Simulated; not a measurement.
Start of a relaxation of (GaAs)9/(InAs)9 zinc blende (111) superlattice on GaAs:

```yaml
crystal:
  lattice:
    - [4.06308, 0.00000, 0.00000]
    - [-2.03154, 3.51873, 0.00000]
    - [0.00000, 0.00000, 63.57985]
  atoms:
    - { symbol: Ga, position: [0.00000, 0.00000, 0.00000] }
    - { symbol: As, position: [0.00000, 0.00000, 0.03912] }
    - { symbol: Ga, position: [0.33333, 0.66667, 0.05216] }
    - { symbol: As, position: [0.33333, 0.66667, 0.09128] }
    - { symbol: Ga, position: [0.66667, 0.33333, 0.10433] }
    - { symbol: As, position: [0.66667, 0.33333, 0.14345] }
    - { symbol: Ga, position: [0.00000, 0.00000, 0.15649] }
    - { symbol: As, position: [0.00000, 0.00000, 0.19561] }
    - { symbol: Ga, position: [0.33333, 0.66667, 0.20865] }
    - { symbol: As, position: [0.33333, 0.66667, 0.24777] }
    - { symbol: Ga, position: [0.66667, 0.33333, 0.26081] }
    - { symbol: As, position: [0.66667, 0.33333, 0.29994] }
    - { symbol: Ga, position: [0.00000, 0.00000, 0.31298] }
    - { symbol: As, position: [0.00000, 0.00000, 0.35210] }
    - { symbol: Ga, position: [0.33333, 0.66667, 0.36514] }
    - { symbol: As, position: [0.33333, 0.66667, 0.40426] }
    - { symbol: Ga, position: [0.66667, 0.33333, 0.41730] }
    - { symbol: As, position: [0.66667, 0.33333, 0.45642] }
    - { symbol: In, position: [0.00000, 0.00000, 0.47116] }
    - { symbol: As, position: [0.00000, 0.00000, 0.51537] }
    - { symbol: In, position: [0.33333, 0.66667, 0.53011] }
    - { symbol: As, position: [0.33333, 0.66667, 0.57432] }
    - { symbol: In, position: [0.66667, 0.33333, 0.58906] }
    - { symbol: As, position: [0.66667, 0.33333, 0.63327] }
    - { symbol: In, position: [0.00000, 0.00000, 0.64801] }
    - { symbol: As, position: [0.00000, 0.00000, 0.69222] }
    - { symbol: In, position: [0.33333, 0.66667, 0.70695] }
    - { symbol: As, position: [0.33333, 0.66667, 0.75117] }
    - { symbol: In, position: [0.66667, 0.33333, 0.76590] }
    - { symbol: As, position: [0.66667, 0.33333, 0.81011] }
    - { symbol: In, position: [0.00000, 0.00000, 0.82485] }
    - { symbol: As, position: [0.00000, 0.00000, 0.86906] }
    - { symbol: In, position: [0.33333, 0.66667, 0.88380] }
    - { symbol: As, position: [0.33333, 0.66667, 0.92801] }
    - { symbol: In, position: [0.66667, 0.33333, 0.94275] }
    - { symbol: As, position: [0.66667, 0.33333, 0.98696] }
```

The numbers are results of PBE (plane waves to 420 eV, PAW), not measurements. Scalar-relativistic, without spin–orbit coupling. Its k-point mesh 9×9×1, Fermi–Dirac width 0.01 eV.

Held fixed: cell quantities a, b, angles; free forces relaxed under 0.02 eV/Å.

What does it relax into, and how much energy is released?

The energy falls by 0.822 eV, and the end has space group P3m1, which the start had and the run cannot lower.

```yaml
crystal:
  lattice:
    - [4.06308, 0.00000, 0.00000]
    - [-2.03154, 3.51873, 0.00000]
    - [0.00000, 0.00000, 63.42878]
  atoms:
    - { symbol: Ga, position: [0.00000, 0.00000, 0.99896] }
    - { symbol: As, position: [0.00000, 0.00000, 0.03820] }
    - { symbol: Ga, position: [0.33333, 0.66667, 0.05127] }
    - { symbol: As, position: [0.33333, 0.66667, 0.09049] }
    - { symbol: Ga, position: [0.66667, 0.33333, 0.10357] }
    - { symbol: As, position: [0.66667, 0.33333, 0.14279] }
    - { symbol: Ga, position: [0.00000, 0.00000, 0.15586] }
    - { symbol: As, position: [0.00000, 0.00000, 0.19508] }
    - { symbol: Ga, position: [0.33333, 0.66667, 0.20816] }
    - { symbol: As, position: [0.33333, 0.66667, 0.24738] }
    - { symbol: Ga, position: [0.66667, 0.33333, 0.26045] }
    - { symbol: As, position: [0.66667, 0.33333, 0.29969] }
    - { symbol: Ga, position: [0.00000, 0.00000, 0.31276] }
    - { symbol: As, position: [0.00000, 0.00000, 0.35199] }
    - { symbol: Ga, position: [0.33333, 0.66667, 0.36507] }
    - { symbol: As, position: [0.33333, 0.66667, 0.40433] }
    - { symbol: Ga, position: [0.66667, 0.33333, 0.41736] }
    - { symbol: As, position: [0.66667, 0.33333, 0.45640] }
    - { symbol: In, position: [0.00000, 0.00000, 0.47333] }
    - { symbol: As, position: [0.00000, 0.00000, 0.51511] }
    - { symbol: In, position: [0.33333, 0.66667, 0.53214] }
    - { symbol: As, position: [0.33333, 0.66667, 0.57392] }
    - { symbol: In, position: [0.66667, 0.33333, 0.59098] }
    - { symbol: As, position: [0.66667, 0.33333, 0.63275] }
    - { symbol: In, position: [0.00000, 0.00000, 0.64982] }
    - { symbol: As, position: [0.00000, 0.00000, 0.69157] }
    - { symbol: In, position: [0.33333, 0.66667, 0.70864] }
    - { symbol: As, position: [0.33333, 0.66667, 0.75039] }
    - { symbol: In, position: [0.66667, 0.33333, 0.76746] }
    - { symbol: As, position: [0.66667, 0.33333, 0.80920] }
    - { symbol: In, position: [0.00000, 0.00000, 0.82626] }
    - { symbol: As, position: [0.00000, 0.00000, 0.86800] }
    - { symbol: In, position: [0.33333, 0.66667, 0.88505] }
    - { symbol: As, position: [0.33333, 0.66667, 0.92678] }
    - { symbol: In, position: [0.66667, 0.33333, 0.94384] }
    - { symbol: As, position: [0.66667, 0.33333, 0.98585] }
```
